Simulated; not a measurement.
Worked example: self-consistent single point of YAl3Ag (Imm2, 5 atoms in the cell) in the unnamed code.

Method: PBEsol, PAW files made with PBE (plane waves; the unnamed code).

```xyz
5
Lattice="-2.1099 2.1189 5.7084 2.1099 -2.1189 5.7084 2.1099 2.1189 -5.7084" Properties=species:S:1:pos:R:3 pbc="T T T"
Y      0.0000     0.0000     0.0016
Al     2.1099     0.0000     2.8525
Al     0.0000     0.0000     6.9604
Al     0.0000     0.0000     4.4542
Ag     0.0000     2.1189     2.8565
```

Reference input (self-consistent single point, DFT, LDA (PW92), plane waves, PAW files made with PBE): basis.ecutwfc = 420 eV; kpoints.mp_grid.grid = 7 7 7; hamiltonian.xc = lda; hamiltonian.pseudopotentials = {kind: paw} (the program's default PAW files); scf.occupations.method = fermi_dirac; scf.occupations.width = 0.05 eV. This run's input differs from it in these lines:

Unnamed-code input:
```diff
@@ -16,3 +16,3 @@
 hamiltonian:
-  xc: lda
+  xc: pbesol
   pseudopotentials: { paw: { folder: ./paw }, kind: paw }
```

Output (repeated stretches shortened):

```
SCF iter   1: F=—  HF=-12899.283287 eV  |F-HF|=—  |Δ(HF+E_count)|=         —  Δρ=1.77e-1  dr2=5.86e1  ethr=3.10e-3  ⟨swp⟩=6.2  Hψ=7216  notcnv=0
all-band conjugate gradients solve this SCF's bands
preconditioner: auto → Resta (q_TF=auto, 2.324 Å⁻¹)
SCF iter   2: F=—  HF=-12894.963644 eV  |F-HF|=—  |Δ(HF+E_count)|=    4.32e0  Δρ=7.73e-2  dr2=1.41e1  ethr=3.10e-3  ⟨swp⟩=2.4  Hψ=3743  notcnv=0  defer=2
   [... lines left out ...]
SCF iter   6: F=—  HF=-12892.803413 eV  |F-HF|=—  |Δ(HF+E_count)|=   6.88e-4  Δρ=2.91e-4  dr2=1.44e-4  ethr=7.27e-6  ⟨swp⟩=2.1  Hψ=2441  notcnv=0  defer=21
SCF iter   7: F=—  HF=-12892.803383 eV  |F-HF|=—  |Δ(HF+E_count)|=   3.02e-5  Δρ=7.43e-5  dr2=7.15e-6  ethr=3.70e-7  ⟨swp⟩=2.5  Hψ=2237  notcnv=0  defer=21
SCF iter   8: F=—  HF=-12892.803383 eV  |F-HF|=—  |Δ(HF+E_count)|=   5.06e-8  Δρ=1.54e-5  dr2=5.73e-7  ethr=1.83e-8  ⟨swp⟩=2.2  Hψ=2219  notcnv=0  defer=21
SCF iter   9: F=-12892.803383 eV  HF=-12892.803383 eV  |F-HF|=3.13e-8  |Δ(HF+E_count)|=   1.36e-7  Δρ=4.19e-6  dr2=3.93e-8  ethr=2.56e-10  ⟨swp⟩=7.5  Hψ=6924  notcnv=0
SCF 1 converged in 9 iterations: F = -12892.803383 eV  dr2 = 3.93e-8
Free energy (F): -12892.803383 eV
Internal energy: -12892.794389 eV  (E = F + TS)
E sigma→0 (E₀):  -12892.798886 eV
Entropy (-TS):   -0.008994 eV (-1.799 meV/atom)
Fermi energy:    9.491442 eV
--- Forces (eV/Å), atoms counted from 1 ---
  atom   1  Y      0.00000000    -0.00000000    -0.00340493
  atom   2  Al     0.00000000    -0.00000000    -0.01757845
  atom   3  Al     0.00000000     0.00000000     0.11383548
  atom   4  Al     0.00000000    -0.00000000    -0.09813149
  atom   5  Ag     0.00000000     0.00000000     0.00528043
--- Stress (GPa, compression-positive) ---
       -4.653240       0.000000       0.000000
        0.000000      -5.050626      -0.000000
        0.000000      -0.000000      -4.523239
  P = ⅓ Tr σ = -4.7424 GPa (-47.424 kbar)
  The stress holds the Pulay correction. Without it, at fixed plane waves, as pw.x and ABINIT print it: P = -4.7697 GPa
```

The run converged in 9 iterations. Against the reference run the pressure goes from -7.02 to -4.74 GPa and the largest force goes from 0.164 to 0.114 eV/Å.

The starting cell comes from a database of computed structures (which also holds hypothetical and non-ambient phases and stackings), without a prior relaxation at this level. Its lattice was rescaled by a random factor within 2.5 % of one. With a pressure of about -5 GPa the cell is away from its equilibrium volume at this level. The unnamed code's pressure includes its estimate of the finite-basis (Pulay) stress.
